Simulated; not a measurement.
Starting structure for H on the 1x1 (100) surface of rock-salt TiC (cut with top plane C + Ti), one in a 1x1 cell, started at the site 'bridge C-Ti (span 2.2 Å)'.

```xyz
9
Lattice="3.0639 0.0000 0.0000 0.0000 3.0639 0.0000 0.0000 0.0000 25.5000" Properties=species:S:1:pos:R:3 pbc="T T T"
C      0.0000     0.0000     9.4610
Ti     1.5320     1.5320     9.5815
C      1.5320     1.5320    11.6665
Ti     0.0000     0.0000    11.6842
C      0.0000     0.0000    13.8335
Ti     1.5320     1.5320    13.8158
C      1.5320     1.5320    16.0390
Ti     0.0000     0.0000    15.9185
H      0.7660     0.7660    17.5590
```

These are PBE (plane waves to 420 eV, PAW) values and carry that method's errors.

Model: 9-atom slab, 6.6 Å thick at the start under the adsorbate (thin: gaps and levels are the slab's own), 10x10x1 mesh, Fermi-Dirac 0.1 eV, dipole correction, 4 atoms held, the rest relaxed; symmetry of the start imposed; no spin, no spin-orbit, no U, no dispersion correction. Held atoms (counted from 1): 1, 2, 3, 4.

Q: Which atoms move most when this structure relaxes, how far, and what energy is gained?

A: the energy falls by 1.50 eV. At the end H is bonded to one surface C (1.13 Å); the nearest Ti is 2.34 Å away, too far for a bond. In PBE it is, or lies within 0.03 eV of, the lowest of the starts that converged. Moves over a fifth of the largest (Å, atoms counted from 1):

```csv
atom,Δx,Δy,Δz
H9,0.59,0.59,-0.35
```

Path of the relaxation:

```
step  E − E_final (eV)  largest force component (eV/Å)
----  ----------------  ------------------------------
1                1.502                           1.224
2                1.128                           1.509
3                0.614                           2.065
4                0.126                           1.149
5                0.027                           0.471
6                0.004                           0.168
7                0.001                           0.043
8                0.000                           0.011
```
